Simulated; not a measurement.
Base system: HgSe in the zinc blende structure (space group F-43m, No. 216).

```
CELL_PARAMETERS angstrom
      0.00000     3.09174     3.09174
      3.09174     0.00000     3.09174
      3.09174     3.09174     0.00000
ATOMIC_POSITIONS crystal
  Se 0.25000 0.25000 0.25000
  Hg 0.00000 0.00000 0.00000
```

Cartesian axes are those of the cell as printed.

Calculations: r2SCAN, PAW, 500 eV (no spin-orbit coupling).

Strains are applied to the cell and any free atomic positions relax; under biaxial strain the out-of-plane vector relaxes too.

One change was made to it. Results:

| quantity | base | after |
|---|---|---|
| energy relative to the base (free energy F) | 0 meV/atom | +7.4 meV/atom |
| band gap | zero | zero |
| pressure (mean of the normal stresses, compression positive) | 0.0 GPa | -1.7 GPa |

Which change produced these results?
A) isotropic strain +2.47 %
B) uniaxial strain ε_zz = +3.72 %
C) biaxial strain −2.80 %, plane normal [001], relaxed out of plane

B, uniaxial strain ε_zz = +3.72 %. For comparison, the energy relative to the base in the other runs: isotropic strain +2.47 % gives +23 meV/atom; biaxial strain −2.80 %, plane normal [001], relaxed out of plane gives +5.4 meV/atom.

The mesh was chosen for an insulator and is coarse for the gapless case. Spin-orbit coupling, missing from the scalar runs, can matter with Hg. Stability against distortions was not tested. All final runs are without spin polarisation. The zero or small gap of HgSe can change with the level of theory.
